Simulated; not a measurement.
```xyz
16
Lattice="-0.0007 5.5497 5.5501 5.5497 -0.0007 5.5501 5.5490 5.5490 0.0000" Properties=species:S:1:pos:R:3 pbc="T T T"
Si     0.0000     0.0000     0.0353
Si     2.7745     2.7745    -0.0015
Si     2.7393    -0.0006     2.7752
Si     5.5496     2.8098     2.7752
Si    -0.0006     2.7393     2.7752
Si     2.8098     5.5496     2.7752
Si     2.7745     2.7745     5.5496
Ge     5.5490     5.5490     5.5135
Si     1.3853     1.3853     1.3877
Si     4.1637     4.1637     1.3877
Ge     4.1625     1.3865     4.1635
Si     6.9538     4.1442     4.1445
Ge     1.3865     4.1625     4.1635
Si     4.1442     6.9538     4.1445
Ge     4.1437     4.1437     6.9557
Ge     6.9544     6.9544     6.9557
```

The mixing enthalpy is taken against the end members in the diamond type, relaxed in the same cell and mesh.

Computed with PBE (plane waves to 420 eV, PAW). No spin–orbit coupling; PBE gaps are too small against experiment. Its k-point mesh 4×4×4, Fermi–Dirac width 0.01 eV.

Q: Give the composition and order of this alloy cell, and its volume, bond lengths, mixing enthalpy and gap.

A: A 16-atom cell of (Si,Ge) started in the diamond structure, site fractions Si 0.688, Ge 0.312, short-range order -0.16 in the first shell of the mixed sites (0 is random, a negative value favours unlike neighbours), space group Imm2 at the end, an ordered arrangement that its symmetry holds.
- volume per atom: 21.37 Å³
- Ge–Si bonds: 2.413 Å on average, from 2.393 to 2.424 (16)
- Si–Si bonds: 2.384 Å on average, from 2.372 to 2.406 (14)
- Ge–Ge bonds: 2.456 Å on average, from 2.456 to 2.456 (2)
- mixing enthalpy per site of the mixed sublattice: 17 meV
- departure of the mean lattice parameter from Vegard's line: -0.2 %
- PBE gap over the mesh and listed points off it: 0.51 eV
